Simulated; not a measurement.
**Convergence test for a (111) slab of Nb (cut from a parent of space group no. 229; 8 atoms in the cell)**

```xyz
8
Lattice="4.6703 0.0000 0.0000 2.3351 4.0446 0.0000 0.0000 0.0000 16.7040" Properties=species:S:1:pos:R:3 pbc="T T T"
Nb     5.2540     3.0334     5.9577
Nb     2.9189     1.6852     5.0000
Nb     2.9189     1.6852     7.8731
Nb     0.5838     0.3370     6.9154
Nb     0.5838     0.3370     9.7886
Nb     5.2540     3.0334     8.8309
Nb     5.2540     3.0334    11.7040
Nb     2.9189     1.6852    10.7463
```

Method: PBE, PAW files (plane waves).

The starting cell comes from a database of computed structures (which also holds hypothetical and non-ambient phases and stackings), without a prior relaxation at this level. The slab is cut from that crystal, and its faces are unrelaxed. Its lattice was rescaled in the plane by a random factor within 2.5 % of one. Spin polarisation is off. In the base run, forces exceed 1 eV/Å.

Held fixed: kpoints.mp_grid.grid = 6 6 1; hamiltonian.xc = pbe; hamiltonian.pseudopotentials = {kind: paw} (the program's default PAW files); scf.occupations.method = fermi_dirac; scf.occupations.width = 0.0037 Ry.

ΔF is the free energy per atom less that of the last row (61.7 Ry).

| basis.ecutwfc | ΔF (meV/atom) | largest force (eV/Å) | plane waves | iterations |
|---|---|---|---|---|
| 12.5 Ry | 5532.3 | 1.395 | 1559 | 11 |
| 15.4 Ry | 1284.6 | 1.678 | 2211 | 11 |
| 18.4 Ry | … | 1.918 | 2791 | 11 |
| 21.7 Ry | … | 1.928 | 3683 | 11 |
| 24.6 Ry | 3.9 | 1.925 | 4303 | 11 |
| 27.9 Ry | 0.90 | 1.926 | 5351 | 12 |
| 30.9 Ry | 0.45 | 1.926 | 6145 | 11 |
| 35.6 Ry | 0.13 | 1.926 | 7673 | 11 |
| 40.1 Ry | 0.06 | 1.926 | 9117 | 12 |
| 46.3 Ry | 0.03 | 1.926 | 11433 | 12 |
| 54 Ry | 0.02 | 1.926 | 14251 | 11 |
| 61.7 Ry | 0.00 | 1.926 | 17311 | 12 |

**Question.** Complete the blanks.

**Answer.** 
- 18.4 Ry, ΔF (meV/atom): 239.7
- 21.7 Ry, ΔF (meV/atom): 29.0

Keys are those of the program.
